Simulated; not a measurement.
The reference is HfO₂ (space group Pca2_1, No. 29; a = 5.247 Å, b = 5.031 Å, c = 5.060 Å).

Structures relaxed with r2SCAN (plane waves to 500 eV, PAW, no spin-orbit coupling), earlier PAW set.

Base:

Simulated powder pattern, Cu Kα1, λ = 1.54056 Å (kinematic, ideal powder, no thermal factors, no anomalous dispersion; the 8 strongest lines at most, above 2 %, up to 2θ = 90°):

| 2θ (°) | I/Imax (%) | hkl |
|---|---|---|
| 30.27 | 100 | (111) |
| 34.15 | 13 | (200) |
| 35.45 | 15 | (002) |
| 50.04 | 14 | (202) |
| 50.21 | 13 | (220) |
| 51.17 | 15 | (022) |
| 60.47 | 16 | (113) |
| 60.76 | 15 | (131) |

Perturbation: Zr takes the place of Hf on all its sites; the structure is relaxed again.

### Question
How do the reflections move or split?

### Answer

Simulated powder pattern, Cu Kα1, λ = 1.54056 Å (kinematic, ideal powder, no thermal factors, no anomalous dispersion; the 8 strongest lines at most, above 2 %, up to 2θ = 90°):

```csv
2θ (°),I/Imax (%),hkl
30.03,100,(111)
35.18,12,(002)
49.64,16,(202)
49.78,15,(220)
50.74,17,(022)
58.26,13,(311)
59.97,16,(113)
60.21,15,(131)
```

The indices refer to each structure's own conventional cell; one index is shown for lines that coincide.

Whether these cells are dynamically stable was not tested. This is not the structure that ZrO2 has at room temperature and ambient pressure. This is not the structure that HfO2 has at room temperature and ambient pressure.

The program is a code for electronic structure.
